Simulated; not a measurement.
Functionals compared on O on the 1x1 (10-10) surface of wurtzite AlN (cut with top plane Al + N), one in a 2x1 cell, started at the site 'hollow Al-Al-N-N', in the program (plane waves, PAW). The structure was relaxed with PBE; the other rows are single points on it, each with its references at the same level. Cutoff 420 eV (500 eV for r2SCAN). The points keep PBE's geometry, so the relaxation of a polaron and the settling of charge on one site are left out.

Model: 33-atom slab, 8.9 Å thick at the start under the adsorbate (thin: gaps and levels are the slab's own), 3x4x1 mesh, Fermi-Dirac 0.01 eV, dipole correction, 16 atoms held, the rest relaxed; symmetry of the start imposed; spin-polarised, no spin-orbit, no U, no dispersion correction. The starting moment vanished. At the end it is bonded to Al + N. In PBE it is, or lies within 0.03 eV of, the lowest of the starts that converged. These notes are the PBE run's. r2SCAN: The program's check for a lower electronic state was not made. Adsorption energies are against ½ O2(g). A negative adsorption energy means that the adsorbate is more stable on the surface than in its reference.

| functional | adsorption energy (eV) | magnetic moment of the cell (μB) | rough cost of the single point |
|---|---|---|---|
| PBE | -0.92 | 0.00 | – |
| RPBE | ___ | 0.00 | very roughly 4 core-minutes |
| r2SCAN | -0.97 | 0.00 | around 10 core-minutes (rough) |

Problem. Fill in the missing entries.

Solution. 
- RPBE, adsorption energy (eV): -0.75

The program is a code for electronic structure.
